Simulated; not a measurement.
Take CsPbBr₃ in the cubic perovskite structure (space group Pm-3m, No. 221) as the base.

```
CELL_PARAMETERS angstrom
      6.00277     0.00000     0.00000
      0.00000     6.00277     0.00000
      0.00000     0.00000     6.00277
ATOMIC_POSITIONS crystal
  Cs 0.00000 0.00000 0.00000
  Pb 0.50000 0.50000 0.50000
  Br 0.00000 0.50000 0.50000
  Br 0.50000 0.50000 0.00000
  Br 0.50000 0.00000 0.50000
```

Cartesian axes are those of the cell as printed.

The values are results of PBE (plane waves to 420 eV, PAW, no spin-orbit coupling), earlier PAW set, not measurements.

For the base:

```
Property            Value
---------  --------------
Band gap          1.79 eV
Hole mass  0.18 mₑ (at R)
```

Perturbation: the cell is stretched by 5.95 % along z with no lateral relaxation; the atoms relax in the strained cell.

Q: What does the calculation give for the band gap, energy relative to the base, electron mass, stress and hole mass after the change?

A: The band gap shrinks by 0.05 eV, from 1.79 eV to 1.74 eV; the energy increases by 16 meV/atom; the electron mass comes out as 0.11 mₑ along z, 0.83 mₑ across (at R); the stress (xx, yy, zz, yz, xz, xy; compression positive) comes out as (-0.35, -0.35, -1.76, 0.00, 0.00, 0.00) GPa; the hole mass becomes 0.29 mₑ along z, 0.18 mₑ across (at R) (base: 0.18 mₑ (at R)).

Spin-orbit coupling, missing from the scalar runs, can matter with Pb. Effective masses come from finite differences of ±0.01 Å⁻¹. Whether these cells are dynamically stable was not tested. Many cubic perovskites are stable only at high temperature; tilts and polar distortions were not tested. This is not the structure that CsPbBr3 has at room temperature and ambient pressure.

The program is a quantum-chemistry and plane-wave code.
